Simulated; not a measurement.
The reference is KTaO3 in the cubic perovskite structure (space group Pm-3m, No. 221; a = 3.952 Å). Axes: x, y, z lie along the cube axes.

Calculations: LDA (PAW, scalar-relativistic without spin-orbit coupling).

Base values:

Pressure: -0.01 GPa
Shortest interatomic distance: 1.976 Å
Band gap: 2.13 eV

Perturbation: biaxial strain −1.80 %, plane normal [001], relaxed out of plane (Cartesian); in-plane vectors clamped, the third vector free. The cell keeps the symmetry P4/mmm, which holds all atoms at their centrosymmetric sites, so no polar displacement can develop.

Q: Predict the new pressure, ratio −ε⊥/ε∥, shortest interatomic distance and band gap.

A: The pressure (mean of the normal stresses, compression positive) goes up by 7.27 GPa, from -0.01 GPa to 7.26 GPa; the ratio −ε⊥/ε∥ is 0.35; the shortest interatomic distance falls by 0.036 Å, from 1.976 Å to 1.940 Å; the band gap goes up by 0.03 eV to 2.16 eV.

With Ta present, leaving out spin-orbit coupling can change the band edges. Whether these cells are dynamically stable was not tested.
